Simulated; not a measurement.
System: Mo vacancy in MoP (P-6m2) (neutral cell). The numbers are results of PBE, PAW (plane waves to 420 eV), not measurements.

54-site cell at the relaxed PBE lattice, a 2×2×2 k-point mesh shifted by half a step along c, smearing 0.10 eV, spin-restricted, no finite-size correction. No zero-point or tunnelling terms. Forms of the defect that were not tried may lie lower.

Barriers: single points on a 3×3×3 k-point mesh shifted by half a step along c at the bands' geometries (they differ from the bands' own by up to 0.15 eV, and are uncertain by about as much).

The step: one Mo atom jumps into the vacancy from a nearby Mo site; the atom moves 3.26 Å along (0.00, -1.01, 0.00) of the unit cell; the moving atom starts with neighbours 2 Mo at 3.19; 2 P at 2.45, 2 P at 2.46, 2 P at 2.48 Å and ends with 2 Mo at 3.19; 2 P at 2.45, 2 P at 2.46, 2 P at 2.48 Å.

What migration barrier of this step does PBE, PAW give?

3.67 eV, the same both ways. At the saddle the moving atom has neighbours Mo at 2.67; 2 P at 2.30, P at 2.53, P at 2.55, P at 2.86, P at 2.88 Å. The saddle point's order was not checked, and it lies on a symmetry element of the cell, where a band can be held.
